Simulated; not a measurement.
Adsorption energy and surface dipole of H on monolayer hBN, one in a 3x3 cell, started at the site 'top B', worked from the runs' numbers; total energies count from the potentials' own zero.

Calculation: r2SCAN, at the PBE geometry (plane waves to 500 eV, PAW).

Set-up: 19 atoms; mesh 3x3x1; 0.01 eV smearing; dipole correction on; single point; no symmetry held, on the structure that PBE left; spin-polarised, ending with about 1.0 μB a cell; orders that need a larger cell were not tried, no spin-orbit, no U, no dispersion correction. The program's check for a lower electronic state was not made. At the end it is bonded to B. In PBE it is, or lies within 0.03 eV of, the lowest of the starts that converged; the order may differ at this level.

| quantity | value |
|---|---|
| slab with the adsorbate | -4910.333 eV |
| clean slab, same cell and mesh | -4896.753 eV |
| reference, ½ H2(g) | -15.945 eV |
| area of the cell | 49.18 Å² |
| change of the step from the bottom to the top vacuum level | -0.090 eV |

### Question
What is the adsorption energy against this reference?

### Answer
E(slab + adsorbate) − E(slab) − E(reference) = 2.37 eV, so in this state the adsorbate is less stable than in the reference, at a coverage of 2.03 a nm².
